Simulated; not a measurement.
Time series of an NVE run of CdTe (zinc blende), cell Cd32Te32, with the crystal as the starting point [in the run: it stayed crystalline; density 5.38 g/cm³, volume +9 % from the start crystal's]. All values below come from PBE, large-core Te (plane waves, PAW). Free energies are counted from the first row's. On the run's last frame a denser k-mesh moved the forces by 0.015 eV/Å rms, the static pressure by -0.17 GPa and the free energy by -30 meV/atom, which is about how far such values are converged.

```csv
t (fs),F − F0 (eV),E_kin (eV),P (GPa),gap at the supercell's Γ (eV)
0.0,0.000,5.223,-0.07,0.38
112.0,-0.065,5.286,0.07,0.39
224.0,-0.106,5.328,-0.04,0.46
336.0,-0.426,5.648,0.35,0.50
448.0,-0.468,5.689,0.04,0.37
560.0,-0.114,5.336,0.06,0.45
672.0,0.020,5.201,0.01,0.44
784.0,-0.659,5.881,0.04,0.42
896.0,-0.728,5.950,0.19,0.42
1008.0,0.087,5.136,0.05,0.47
1120.0,0.530,4.693,0.04,0.42
1232.0,0.329,4.894,0.00,0.46
1344.0,-0.180,5.402,0.19,0.47
1456.0,0.836,4.389,0.51,0.42
1568.0,-0.254,5.477,0.18,0.43
1680.0,-0.094,5.316,-0.10,0.40
1792.0,-0.159,5.381,0.08,0.38
1904.0,-0.282,5.504,0.01,0.42
2016.0,-0.341,5.564,0.03,0.40
2128.0,-0.620,5.841,0.04,0.45
2240.0,-0.202,5.423,0.30,0.52
2352.0,0.273,4.949,-0.34,0.38
2464.0,0.114,5.109,0.22,0.46
2576.0,-0.647,5.869,0.25,0.45
2688.0,-0.584,5.805,-0.17,0.43
2800.0,-0.339,5.561,0.02,0.41
2912.0,-0.093,5.315,0.04,0.43
3024.0,0.914,4.310,0.03,0.34
3136.0,-0.189,5.413,-0.14,0.42
3248.0,-0.154,5.378,0.21,0.44
3360.0,-0.037,5.260,0.12,0.44
3472.0,0.486,4.736,-0.22,0.38
3584.0,-0.022,5.244,0.12,0.42
```

Question: Estimate the mean temperature and pressure of the run and judge its energy conservation.

Answer: With 3N − 3 = 189 degrees of freedom, T = 2⟨E_kin⟩/((3N − 3)k_B) = 655 ± 4 K over all steps; mean pressure 0.06 ± 0.02 GPa; F + E_kin drifts by 0.00 meV/atom per ps, negligible against the kinetic energy of 83 meV/atom. The gap at the supercell's Γ point averages 0.43 eV.
